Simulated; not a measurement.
# Sensitivity of a calculation on a (001) slab of Y (cut from a parent of space group no. 194; 4 atoms in the cell) to its settings

```yaml
crystal:
  lattice:
    - [3.62122, 0.00000, 0.00000]
    - [-1.81061, 3.13607, 0.00000]
    - [0.00000, 0.00000, 24.73850]
  atoms:
    - { symbol: Y, position: [0.01107, 0.99012, 0.67668] }
    - { symbol: Y, position: [0.99110, 0.00577, 0.44137] }
    - { symbol: Y, position: [0.34138, 0.66906, 0.32489] }
    - { symbol: Y, position: [0.65645, 0.33505, 0.55706] }
```

Base run A: PBEsol, PAW files made with PBE, self-consistent single point.

Its settings: kpoints.mp_grid.grid = 11 11 1; hamiltonian.xc = pbesol; hamiltonian.pseudopotentials = {kind: paw} (an earlier, softer set of the program's PAW files); scf.occupations.method = cold; scf.occupations.width = 0.272 eV.

The starting cell was generated: these elements placed on a structure prototype, without a prior relaxation; it need not be a known phase or ordering of this composition. The slab is cut from that crystal, and its faces are unrelaxed. Its atoms were displaced at random.

ΔF is the free energy per atom less that of run A. 

Run A gave: largest force (eV/Å) 0.427; k-points 61.

Runs:
- B: crystal.symmetry.detect: default → false
- C: vacuum of 12 angstrom (first run: 16 Å); efield.axis: default → 3; efield.dipole_correction: default → true
- D: kpoints.mp_grid.grid: 11 11 1 → 10 10 1
- E: vacuum of 5 angstrom (first run: 16 Å)
- F: kpoints.mp_grid.grid: 11 11 1 → 3 3 1
- G: kpoints.mp_grid.grid: 11 11 1 → 12 12 1; scf.occupations.width: 0.272 eV → 0.03 eV
- H: scf.occupations.width: 0.272 eV → 0.05 eV
- I: scf.mixing.algorithm: default (the program chose MSR1) → broyden
- J: scf.mixing.preconditioner: default (the program chose LDOS) → kerker_dos

**Question.** What does run G change against A?

**Answer.** The free energy rises by 7.5 meV/atom and the largest force goes from 0.427 to 0.407 eV/Å.

**Question.** What does run E change against A?

**Answer.** The free energy falls by 106 meV/atom and the largest force goes from 0.427 to 0.416 eV/Å.

| run | ΔF (meV/atom) | largest force (eV/Å) | k-points |
|---|---|---|---|
| A | 0.00 | 0.427 | 61 |
| B | 0.00 | 0.427 | 61 |
| C | 0.02 | 0.427 | 61 |
| D | -0.19 | 0.427 | 52 |
| E | -106.3 | 0.416 | 61 |
| F | 45.7 | 0.536 | 5 |
| G | 7.5 | 0.407 | 74 |
| H | 7.8 | 0.427 | 61 |
| I | 0.00 | 0.427 | 61 |
| J | 0.00 | 0.427 | 61 |

Keys are those of the program.
